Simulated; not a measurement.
## Response to strain in PbO

Base system: PbO (space group P4/nmm, No. 129; a = 3.9696 Å, c = 4.7054 Å). Axes: x, y, z lie along a, b, c of the conventional cell.

Strains are applied to the cell and any free atomic positions relax; under biaxial strain the out-of-plane vector relaxes too.

Method: PBEsol-D3(BJ) (PAW; 420 eV plane waves; scalar-relativistic without spin-orbit coupling).

```csv
variant,smallest direct gap,ratio −ε⊥/ε∥
base,1.97 eV,–
"biaxial strain +0.60 %, plane normal [001], relaxed out of plane",1.99 eV,–
"biaxial strain +1.20 %, plane normal [001], relaxed out of plane",2.01 eV,1.62
"biaxial strain +1.80 %, plane normal [001], relaxed out of plane",2.02 eV,1.67
"biaxial strain +2.40 %, plane normal [001], relaxed out of plane",2.03 eV,1.69
"biaxial strain +3.00 %, plane normal [001], relaxed out of plane",1.95 eV,1.72
```

Spin-orbit coupling, missing from the scalar runs, can matter with Pb. Semilocal Kohn–Sham gaps tend to fall short of experiment. No phonon test of stability was made.
